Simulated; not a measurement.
Consider SnS in the GeS type structure (space group Pnma, No. 62; a = 10.912 Å, b = 3.954 Å, c = 4.111 Å). Axes: x, y, z lie along a, b, c of the conventional cell.

The values are results of PBEsol-D3(BJ)/PAW, no SOC, earlier PAW set, not measurements.

For the base:

* **Pressure**: 0.0 GPa

It is then changed as follows: the cell is compressed by 5.93 % along z with no lateral relaxation, atoms relaxed at fixed cell.

Problem. Estimate the effect on the energy relative to the base, pressure and largest internal atomic displacement.

Solution. The energy increases by 17 meV/atom; the pressure (mean of the normal stresses, compression positive) goes from zero to 3.3 GPa; the largest internal atomic displacement amounts to 0.360 Å.

The mesh was chosen for an insulator and is coarse for the gapless case. The cells carry an imposed strain or load. No phonon test of stability was made. All final runs are without spin polarisation. Under uniaxial strain ε_zz = −5.93 % atoms moved by over 0.3 Å (tin shifted along z against sulfur within the layers, so that the unequal in-plane Sn–S bonds of 2.67 and 3.08 Å all became about 2.78 Å), so the response is not a plain elastic one.
